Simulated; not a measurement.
The reference is CdSe in the zinc blende structure (space group F-43m, No. 216; a = 6.082 Å). Axes: x, y, z lie along the cube axes.

Modification: uniaxial stress, 8 GPa tension along z; all other stress components relax to zero.

Levels (PAW): PBEsol (420 eV, without spin-orbit coupling); r2SCAN (500 eV, no spin-orbit coupling).

The geometry is relaxed with PBEsol.

```
Item                Value
---------------  --------
PBEsol pressure  -2.7 GPa
PBEsol band gap      zero
```

**Question.** How does going to r2SCAN change the pressure, band gap and electron mass?

**Answer.** The pressure grows by 1.1 GPa, from -2.7 GPa to -1.6 GPa; the band gap becomes 0.33 eV (PBEsol: zero); the electron mass comes out as 0.093 mₑ along z, 0.040 mₑ across (at Γ).

Single points use the geometry relaxed with PBEsol. Their cutoffs differ, which shifts pressures a little. The mesh was chosen for an insulator and is coarse for the gapless case. Load acts through the strain it causes; cell and atoms are relaxed under it. Masses are band curvatures over ±0.01 Å⁻¹ around the edge. Beyond what the load breaks, stability against distortions was not tested. All final runs are without spin polarisation. Under this load the cubic cell stretches strongly along z, from 6.08 to 7.31 Å, but each atom keeps its four neighbours: it is heavily strained zinc blende. The zero or small gap of CdSe under uniaxial stress, 8 GPa tension along z can change with the level of theory.
